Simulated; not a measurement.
## Point defect Sb on the B site in zinc-blende BN

Calculation: PBE, PAW (plane waves to 420 eV). Cell: 64 sites, 2×2×2 repeats of a cell of 8 atoms; final energies on a 2×2×2 shifted mesh. Site at the start: the B site. Finite-size correction: monopole term and site-potential alignment. Dielectric constants: PBE linear response of the host. Host gap at this level: 4.46 eV. Finite-size and sampling errors can reach tenths of an eV here, and more where the potential alignment is doubtful. PBE underestimates the host's gap, which shifts levels and can delocalise carriers. Spin–orbit coupling is left out, which can matter for states on Sb, the only heavy atom here. Each state is the lowest found from its start.

Charges with a result: +2, +1, 0, −1. Others weren't obtained, and one of them could lie lower, also by skipping a charge.

```tsv
charge	moment (μB)	largest move off a lattice site (Å)	image correction with alignment (eV)
+2†	not spin-polarised	0.30	3.05
+1†	1.0	0.38	1.17
0†	not spin-polarised	0.43	0.00
−1*	1.0	0.49	–
```

* At this level the carrier isn't localised at the defect: at charge −1 electrons occupy the conduction band. Such a state is shallow or no state of the defect, and this cell gives it no level.

† Not settled in this cell, so no level is given: charge +2: a large or scattered potential alignment, an image correction of 3.0 eV; charge +1: a large or scattered potential alignment; charge 0: carriers not clearly localised.

Flagged in the runs: a doubtful potential alignment.
